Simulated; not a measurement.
# Ag3SI, response to strain

Consider Ag3SI in the anti-perovskite structure (space group Pm-3m, No. 221; a = 4.8687 Å). Axes: x, y, z lie along the cube axes.

Strains are applied to the cell and any free atomic positions relax; under biaxial strain the out-of-plane vector relaxes too.

Level of theory: PBEsol (PAW; 420 eV plane waves; no spin-orbit coupling).

Notes on the quantities. pressure: mean of the normal stresses, compression positive.

```tsv
change	space group	gap character	pressure
base	Pm-3m (No. 221)	indirect, M → Γ	0.00 GPa
biaxial strain +2.10 %, plane normal [001], relaxed out of plane	P4/mmm (No. 123)	indirect, M → Γ	-1.24 GPa
biaxial strain −1.87 %, plane normal [111], relaxed out of plane	R-3m (No. 166)	indirect, F → Γ	0.11 GPa
isotropic strain −3.59 %	Pm-3m (No. 221)	direct at M	8.62 GPa
uniaxial strain ε_zz = +6.00 %	P4/mmm (No. 123)	indirect, R → Γ	-2.73 GPa
```

Spin-orbit coupling, missing from the scalar runs, can matter with I. Whether these cells are dynamically stable was not tested. Labels are those of the standard path for the cell's own space group.
